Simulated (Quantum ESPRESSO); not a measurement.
## Several settings converged on NiSi2 (I4mm, 3 atoms in the cell)

```
CELL_PARAMETERS angstrom
      0.00000     2.69688     2.69688
      2.69688     0.00000     2.69688
      2.69688     2.69688     0.00000
ATOMIC_POSITIONS crystal
  Si 0.25000 0.25000 0.25000
  Si 0.75000 0.75000 0.75000
  Ni 0.00927 0.00927 0.99073
```

Base method: PBE, PSlibrary ultrasoft (PBE) pseudopotentials (plane waves; Quantum ESPRESSO 7.5).

Base settings: ecutwfc = 50 Ry; ecutrho = 300 Ry; occupations = smearing; smearing = gauss; degauss = 0.0073499 Ry; potentials = {Si: Si.pbe-n-rrkjus_psl.1.0.0.UPF, Ni: Ni.pbe-n-rrkjus_psl.1.0.0.UPF}; K_POINTS = automatic 7 7 7 0 0 0; conv_thr = 1e-10 Ry; mixing_beta = 0.7.

The count of work is k-points × plane waves × bands × iterations; it is no time. Core times come from one kind of shared machine, to one figure; runs under 30 s give none.

**The k-point mesh**

The second cell is the first with its lattice scaled by 0.98.

Only quantities that move along the ladder and can be compared are tabulated.

```tsv
K_POINTS	free energy less the last step's (meV/atom)	energy of the compressed cell less the first (meV/atom)	pressure (GPa)	largest difference of a force vector from the last step's (eV/Å)	count of work / last
automatic 2 2 2 0 0 0	384.63	64.59	6.69	0.164	0.0055
automatic 4 4 4 0 0 0	38.07	50.94	5.35	0.005	0.016
automatic 6 6 6 0 0 0	1.71	52.75	4.93	0.002	0.041
automatic 7 7 7 0 0 0	-5.27	49.06	4.18	0.006	0.055
automatic 9 9 9 0 0 0	0.39	50.51	4.85	0.001	0.10
automatic 11 11 11 0 0 0	0.03	49.16	4.35	0.000	0.17
automatic 21 21 21 0 0 0	0.00	49.05	4.38	0.000	1.0
```

Coarsest K_POINTS that holds the energy of the compressed cell less the first within 0.5 meV/atom of the last step, with all finer ones: automatic 11 11 11 0 0 0, at 0.17 of the last step's count of work; the step before is off by 1.5 meV/atom.

Coarsest K_POINTS that holds the free energy within 2 meV/atom of the last step, with all finer ones: automatic 9 9 9 0 0 0, at 0.10 of the last step's count of work; the step before is off by 5.3 meV/atom.

Coarsest K_POINTS that holds the pressure within 0.1 GPa of the last step, with all finer ones: automatic 11 11 11 0 0 0, at 0.17 of the last step's count of work; the step before is off by 0.47 GPa.

**The k-point mesh at a smearing width of 0.3 eV**

In this ladder: degauss = 0.02205 Ry.

Only quantities that move along the ladder and can be compared are tabulated.

```csv
K_POINTS,free energy less the last step's (meV/atom),pressure (GPa),count of work / last
automatic 4 4 4 0 0 0,32.84,5.01,0.012
automatic 6 6 6 0 0 0,1.27,4.87,0.025
automatic 8 8 8 0 0 0,-0.10,4.32,0.041
automatic 17 17 17 0 0 0,-0.02,4.42,0.37
automatic 25 25 25 0 0 0,0.00,4.41,1.0
```

Coarsest K_POINTS that holds the free energy within 1 meV/atom of the last step, with all finer ones: automatic 8 8 8 0 0 0, at 0.041 of the last step's count of work; the step before is off by 1.3 meV/atom.

Coarsest K_POINTS that holds the pressure within 0.5 GPa of the last step, with all finer ones: automatic 6 6 6 0 0 0, at 0.025 of the last step's count of work; the step before is off by 0.60 GPa.

**The mesh under tetrahedron occupations**

In this ladder: occupations = tetrahedra_opt; smearing = default; degauss = default.

Only quantities that move along the ladder and can be compared are tabulated.

```csv
K_POINTS,free energy less the last step's (meV/atom),pressure (GPa),largest difference of a force vector from the last step's (eV/Å),count of work / last,core time / last (rough)
automatic 7 7 7 0 0 0,12.36,4.17,0.033,0.034,–
automatic 10 10 10 0 0 0,3.60,4.24,0.001,0.10,0.09
automatic 16 16 16 0 0 0,0.74,4.31,0.002,0.32,0.3
automatic 25 25 25 0 0 0,0.00,4.35,0.000,1.0,1
```

Coarsest K_POINTS that holds the free energy within 5 meV/atom of the last step, with all finer ones: automatic 10 10 10 0 0 0, at 0.10 of the last step's count of work and about 0.09 of the last step's time; the step before is off by 12 meV/atom.

Coarsest K_POINTS that holds the forces within 0.02 eV/Å of the last step, with all finer ones: automatic 10 10 10 0 0 0, at 0.10 of the last step's count of work and about 0.09 of the last step's time; the step before is off by 0.033 eV/Å.

Coarsest K_POINTS that holds the pressure within 0.1 GPa of the last step, with all finer ones: automatic 16 16 16 0 0 0, at 0.32 of the last step's count of work and about 0.3 of the last step's time; the step before is off by 0.11 GPa.

On the base run: the starting cell has typed, rounded lattice constants, without a prior relaxation at this level. Its lattice was rescaled by up to half a per cent. One atom was moved a little off its site on purpose. Spin polarisation is off. In the base run, with a pressure of about 4 GPa the cell is away from its equilibrium volume at this level.

Left out of this page: 2 runs of the series failed or unconverged.
